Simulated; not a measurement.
H on the 1x1 (0001) surface of hcp Ru, one in a 1x1 cell, energies for each (6.4 Å²). Energies are against ½ H2(g), without zero-point or thermal terms; each row is named by its start.

Calculation: PBE (plane waves to 420 eV, PAW).

Set-up: 5 atoms, 6.3 Å thick at the start under the adsorbate (thin: gaps and levels are the slab's own); mesh 12x12x1; 0.1 eV smearing; dipole correction on; 2 atoms held, the rest relaxed; each run with such symmetry as its start has; no spin, no spin-orbit, no U, no dispersion correction.

A negative adsorption energy means that the adsorbate is more stable on the surface than in its reference. Heights count from the host atoms within 0.3 Å of the top one.

```csv
starting site,E_ads (eV),height (Å),nearest host atom (Å),bonded to,Δ work function (eV),lateral drift (Å)
top Ru,-0.04,1.62,Ru 1.62,Ru,1.08,0.0
hollow Ru-Ru-Ru,-0.57,1.02,Ru 1.88,3 Ru,-0.03,0.0
hollow Ru-Ru-Ru over Ru at depth 2.1 Å,-0.55,1.02,Ru 1.87,3 Ru,-0.04,0.0
bridge Ru-Ru (span 2.7 Å),-0.56,1.03,Ru 1.88,3 Ru,-0.03,0.8
```
